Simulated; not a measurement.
Step 2 of the relaxation of H interstitial in bcc Ta, charge 0: positions (Å) and forces (eV/Å). Method: PBE, PAW (plane waves to 420 eV). 4×4×4 shifted k-points, no spin polarisation. The relaxation began from host sites. No random moves were made, so the site's symmetry is held. Other starts of this defect can end lower.

```
55
Lattice="9.9571 0.0000 0.0000 0.0000 9.9571 0.0000 0.0000 0.0000 9.9571" Properties=species:S:1:pos:R:3:forces:R:3 pbc="T T T"
Ta    -0.0203    -0.0074     0.0001    0.1883    0.0415    0.0209
Ta     1.5338     1.7377     1.6595    0.7943   -0.4166    0.0000
Ta    -0.0203    -0.0074     3.3190    0.1883    0.0415   -0.0209
Ta     1.6596     1.6669     4.9988    0.0209   -0.0415   -0.1883
Ta    -0.0090    -0.0026     6.6381    0.0143    0.0910    0.0000
Ta     1.6596     1.6669     8.2773    0.0209   -0.0415    0.1883
Ta    -0.0307     3.3436    -0.0178    0.1412   -0.0708    0.0325
Ta     1.6434     4.9959     1.6595    0.0671   -0.1221    0.0000
Ta    -0.0307     3.3436     3.3369    0.1412   -0.0708   -0.0325
Ta     1.6465     4.9888     4.9939    0.1104   -0.0752   -0.0615
Ta    -0.0025     3.3212     6.6381    0.0449   -0.1046    0.0000
Ta     1.6465     4.9888     8.2822    0.1104   -0.0752    0.0615
Ta    -0.0154     6.6278    -0.0130    0.0615    0.0752    0.1104
Ta     1.6324     8.2248     1.6595    0.1038    0.3762    0.0000
Ta    -0.0154     6.6278     3.3320    0.0615    0.0752   -0.1104
Ta     1.6417     8.2730     5.0093    0.0325    0.0708   -0.1412
Ta    -0.0244     6.6363     6.6381    0.1503    0.0352    0.0000
Ta     1.6417     8.2730     8.2669    0.0325    0.0708    0.1412
Ta     3.3190    -0.0781    -0.1258    0.0000    0.4166    0.7943
Ta     5.1043     1.7377     1.6595   -0.7943   -0.4166    0.0000
Ta     3.3190    -0.0781     3.4448    0.0000    0.4166   -0.7943
Ta     4.9785     1.6669     4.9988   -0.0209   -0.0415   -0.1883
Ta     3.3190    -0.0179     6.6381    0.0000    0.1251    0.0000
Ta     4.9785     1.6669     8.2773   -0.0209   -0.0415    0.1883
Ta     3.3190     3.3918    -0.0271    0.0000   -0.3762    0.1038
Ta     4.9947     4.9959     1.6595   -0.0671   -0.1221    0.0000
Ta     3.3190     3.3918     3.3462    0.0000   -0.3762   -0.1038
Ta     4.9915     4.9888     4.9939   -0.1104   -0.0752   -0.0615
Ta     3.3190     3.3315     6.6381    0.0000   -0.0554    0.0000
Ta     4.9915     4.9888     8.2822   -0.1104   -0.0752    0.0615
Ta     3.3190     6.6207    -0.0161    0.0000    0.1221    0.0671
Ta     5.0057     8.2248     1.6595   -0.1038    0.3762    0.0000
Ta     3.3190     6.6207     3.3352    0.0000    0.1221   -0.0671
Ta     4.9964     8.2730     5.0093   -0.0325    0.0708   -0.1412
Ta     3.3190     6.6199     6.6381    0.0000    0.0202    0.0000
Ta     4.9964     8.2730     8.2669   -0.0325    0.0708    0.1412
Ta     6.6583    -0.0074     0.0001   -0.1883    0.0415    0.0209
Ta     8.2976     1.6775     1.6595    0.0000   -0.1251    0.0000
Ta     6.6583    -0.0074     3.3190   -0.1883    0.0415   -0.0209
Ta     8.2976     1.6622     4.9876    0.0000   -0.0910   -0.0143
Ta     6.6471    -0.0026     6.6381   -0.0143    0.0910    0.0000
Ta     8.2976     1.6622     8.2885    0.0000   -0.0910    0.0143
Ta     6.6688     3.3436    -0.0178   -0.1412   -0.0708    0.0325
Ta     8.2976     4.9967     1.6595    0.0000   -0.0202    0.0000
Ta     6.6688     3.3436     3.3369   -0.1412   -0.0708   -0.0325
Ta     8.2976     4.9803     5.0029    0.0000   -0.0352   -0.1503
Ta     6.6406     3.3212     6.6381   -0.0449   -0.1046    0.0000
Ta     8.2976     4.9803     8.2732    0.0000   -0.0352    0.1503
Ta     6.6534     6.6278    -0.0130   -0.0615    0.0752    0.1104
Ta     8.2976     8.2851     1.6595    0.0000    0.0554    0.0000
Ta     6.6534     6.6278     3.3320   -0.0615    0.0752   -0.1104
Ta     8.2976     8.2954     4.9811    0.0000    0.1046   -0.0449
Ta     6.6624     6.6363     6.6381   -0.1503    0.0352    0.0000
Ta     8.2976     8.2954     8.2951    0.0000    0.1046    0.0449
H      3.3190     0.8298     1.6595    0.0000    0.0000    0.0000
```

The cell's energy here lies 0.25 eV above the relaxed end, reached after 5 steps.
